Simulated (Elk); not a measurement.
# How far to go with the basis cutoff: K (Im-3m, 1 atom in the cell)

```xyz
1
Lattice="-2.6532 2.6532 2.6532 2.6532 -2.6532 2.6532 2.6532 2.6532 -2.6532" Properties=species:S:1:pos:R:3 pbc="T T T"
K      0.0000     0.0000     0.0000
```

Computed with PBE, all-electron FP-LAPW, Elk's shipped species files, APW+lo basis with extra local orbitals (Elk).

Base settings: xctype = 20; rgkmax = 8; stype = 3; swidth = 0.00367493 Ha; ngridk = 3 3 3; gmaxvr = 14 1/bohr; nxlo = 2; lorbcnd = true; lmaxi = 2.

The mesh stays at the base's, so the ladder's end is converged at best in this setting alone.

Only quantities that move along the ladder and can be compared are tabulated.

The starting cell has typed, rounded lattice constants, without a prior relaxation at this level. Its lattice was rescaled by up to half a per cent. Values depend on the basis (sphere radii, cutoffs, local orbitals), which need not be converged. Without a gap this mesh is coarse (it stands for a supercell whose shortest vector is 14 Å).

```tsv
rgkmax	free energy less the last step's (meV/atom)
4.73	2042.46
5.06	1305.21
5.37	816.65
5.66	516.04
5.93	354.16
6.2	221.77
6.69	101.72
7.16	46.84
7.59	23.32
8	9.93
8.39	4.89
8.76	2.78
9.3	0.96
9.8	0.36
10.58	0.05
11.31	-0.04
12.39	0.00
```

Coarsest rgkmax that holds the free energy within 2 meV/atom of the last step, with all finer ones: 9.3; the step before is off by 2.8 meV/atom.
